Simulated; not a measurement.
Consider Sn (space group I4_1/amd, No. 141; a = 5.8862 Å, c = 3.1837 Å).

The other end (x = 1) is Ir (space group I4_1/amd, No. 141; a hypothetical phase, not in the database extracts checked): 15.90 Å³/atom, gap zero; this end may not be an ambient phase.

All numbers come from plane-wave PAW DFT at the r2SCAN level (unnamed code 500 eV), no spin-orbit coupling.

Base values:

```
Quantity                                   Result
-----------------------------  ------------------
Space group                    I4_1/amd (No. 141)
Shortest interatomic distance             3.049 Å
```

Modification: Ir replaces 37.5 % of the Sn, ordered in a cell of 8 atoms (starting symmetry P2) and fully relaxed.

Tabulated Pauling electronegativity and covalent radius: Sn 1.96, 1.39 Å; Ir 2.20, 1.41 Å.

Starting cell:

```
CELL_PARAMETERS angstrom
      0.00000     0.00000    -3.00547
     -5.55665    -5.55665     0.00000
     -5.55665     5.55665     0.00000
ATOMIC_POSITIONS crystal
  Ir 0.75000 0.75000 0.25000
  Ir 0.25000 0.25000 0.25000
  Sn 0.25000 0.75000 0.75000
  Sn 0.75000 0.25000 0.75000
  Sn 0.00000 0.00000 0.00000
  Sn 0.50000 0.50000 0.00000
  Ir 0.50000 0.00000 0.50000
  Sn 0.00000 0.50000 0.50000
```

Q: Estimate the effect on the deviation of the volume from the linear, mixing energy, space group and shortest interatomic distance.

A: The deviation of the volume from the linear (Vegard-type) interpolation amounts to -6.9 %; the mixing energy comes out as -0.18 eV/atom (to 0.01 eV only: unlike meshes or grids) (against an end that may be hypothetical); the space group goes from I4_1/amd (No. 141) to Pmm2 (No. 25); the shortest interatomic distance drops by 0.361 Å to 2.688 Å.

These are small ordered cells, not random alloys; other orderings at the same x differ. Whether these cells are dynamically stable was not tested. The final runs are not spin-polarised. Under x(Ir) = 0.375, 8 atoms, P2 the cell changed shape so far that it is another structure.
